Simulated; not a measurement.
# MoSe2 with two functionals, Ir on a Se site

Consider a 12-atom supercell of MoSe2 in the 2H-MoS2 type structure (space group P6_3/mmc, No. 194; a = 3.277 Å, c = 12.732 Å; layered, stacked along the Cartesian z axis) at its relaxed geometry.

(Cell as relaxed with PBE-D3(BJ).)

Levels (PAW): PBE-D3(BJ) (420 eV, scalar-relativistic without spin-orbit coupling); r2SCAN+rVV10 (500 eV, scalar-relativistic without spin-orbit coupling).

Each level relaxes its own structure.

It is then changed as follows: a neutral Ir on a Se site, atoms relaxed at fixed cell, starting from a slightly rattled geometry.

```tsv
quantity	PBE-D3(BJ)	r2SCAN+rVV10
pressure	-2.2 GPa	___
largest displacement of a host atom from its site in the perfect cell	0.19 Å	___
shift of the substituted atom off its lattice site	0.31 Å	___
```

What does r2SCAN+rVV10 give?


- pressure, r2SCAN+rVV10: -1.1 GPa
- largest displacement of a host atom from its site in the perfect cell, r2SCAN+rVV10: 0.19 Å
- shift of the substituted atom off its lattice site, r2SCAN+rVV10: 0.17 Å

PBE-D3(BJ)'s pressure lies 1.04 GPa below r2SCAN+rVV10's; PBE-D3(BJ)'s shift of the substituted atom off its lattice site lies 0.14 Å above r2SCAN+rVV10's; the two agree on the largest displacement of a host atom from its site in the perfect cell. Neither level is exact; r2SCAN+rVV10 is the comparison here, not a measurement.

Other magnetic orders, which the real material may have, were not ruled out. In so small a cell the defect repeats every few ångströms: this is an ordered compound, not a dilute defect. A case with no gap was solved on a k-mesh chosen for an insulator, which is coarse for it.
